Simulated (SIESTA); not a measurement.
Worked example: self-consistent single point of CdIn (P1, 2 atoms in the cell) in SIESTA.

Method: GGA PBEsol, numerical atomic orbitals DZP, PseudoDojo PBEsol standard norm-conserving potentials (rewritten from UPF to PSML) in SIESTA.

The change in words: atoms moved at random. Reference geometry:
```
CdIn
1.0
    3.21861     0.00000     0.00000
   -1.60931     2.78740     0.00000
    0.00000     0.00000     5.91615
Cd In
1 1
Direct
  0.00000   0.00000   0.50000
  0.66667   0.33333   0.00000
```

Reference input (self-consistent single point, DFT, GGA PBEsol, numerical atomic orbitals DZP, PseudoDojo PBEsol standard norm-conserving potentials (rewritten from UPF to PSML)): XC.functional = GGA; XC.authors = PBEsol; potentials = PseudoDojo PBEsol standard; PAO.BasisSize = DZP; PAO.EnergyShift = 0.01 Ry; MeshCutoff = 350 Ry; kgrid.MonkhorstPack = 8 8 4; OccupationFunction = FD; ElectronicTemperature = 1160.45 K; MaxSCFIterations = 150; SCF.Mixer.Method = Pulay; SCF.Mixer.Weight = 0.1. This run's input differs from it in these lines:

```diff
@@ -18,4 +18,4 @@
 %block AtomicCoordinatesAndAtomicSpecies
-     0.000000000    0.000000000    2.958073000  1
-     1.609308276    0.929132404    0.000000000  2
+     0.040375893    0.013616449    2.963504022  1
+     1.568932383    0.915515955   -0.005431022  2
 %endblock AtomicCoordinatesAndAtomicSpecies
```

Log, with long lists cut:

```
        iscf     Eharris(eV)        E_KS(eV)     FreeEng(eV)     dDmax    Ef(eV) dHmax(eV)
   scf:    1    -6558.387938    -6565.721283    -6565.752941  1.398141 -2.368400 14.147887
   scf:    2    -6569.228733    -6567.608871    -6567.639126  0.166869 -2.426550  9.652140
   scf:    3    -6569.836018    -6569.086253    -6569.116759  0.272128 -2.617858  2.172753
   scf:    4    -6569.085470    -6569.158776    -6569.188232  0.183695 -2.801126  2.123119
   scf:    5    -6568.746587    -6568.971736    -6568.999764  0.051012 -2.836190  3.975157
   [... 4 lines left out ...]
   scf:   10    -6569.233269    -6569.233257    -6569.263106  0.000701 -2.797694  0.014528
   scf:   11    -6569.233259    -6569.233258    -6569.263108  0.000154 -2.797580  0.010273
   scf:   12    -6569.233256    -6569.233258    -6569.263110  0.000253 -2.797423  0.000278
   scf:   13    -6569.233258    -6569.233258    -6569.263110  0.000010 -2.797422  0.000188
SCF Convergence by DM+H criterion
max |DM_out - DM_in|         :     0.0000100385
max |H_out - H_in|      (eV) :     0.0001876510
SCF cycle converged after 13 iterations

Using DM_out to compute the final energy and forces

siesta: E_KS(eV) =            -6569.2333

siesta: E_KS - E_eggbox =     -6569.2333

siesta: Atomic forces (eV/Ang):
     1    0.011705    0.009492   -0.010679
     2   -0.007018   -0.002765    0.009711
   Tot    0.004687    0.006727   -0.000968
   Max    0.011705
   Res    0.009058    sqrt( Sum f_i^2 / 3N )
   Max    0.011705    constrained

Stress tensor Voigt[x,y,z,yz,xz,xy] (kbar):       62.07       62.63       55.68        0.10       -0.11        0.22
(Free)E + p*V (eV/cell)    -6571.2549
Target enthalpy (eV/cell)    -6569.2631

siesta: Program's energy decomposition (eV):
siesta: FreeEng =     -6569.263110

   [... lines left out ...]
siesta:     0.038738    0.000135   -0.000071
siesta:     0.000135    0.039092    0.000064
siesta:    -0.000071    0.000064    0.034751

siesta: Cell volume =         53.077070 Ang**3

siesta: Pressure (static):
siesta:                Solid            Molecule  Units
siesta:          -0.00040872         -0.00040530  Ry/Bohr**3
siesta:          -0.03752729         -0.03721263  eV/Ang**3
siesta:         -60.12535002        -59.62120536  kBar
```

The run converged in 13 iterations. Against the reference run the free energy hardly moves (within 1 meV/atom), the pressure moves little (-5.98 to -6.01 GPa) and the largest force goes from 0.000 to 0.018 eV/Å. The forces should sum to zero, but 0.005 and 0.007 eV/Å are left over along x and y: the real-space grid (egg-box effect) makes up a good part of such small forces, and changes this small in energy and pressure may come from it too.

The starting cell comes from a database of computed structures (which also holds hypothetical and non-ambient phases and stackings), without a prior relaxation at this level. Its lattice was rescaled by a random factor within 2.5 % of one. For this run, on top of that: atoms moved at random. Values carry the incompleteness of an atom-centred basis. With a pressure of about -6 GPa the cell is away from its equilibrium volume at this level.
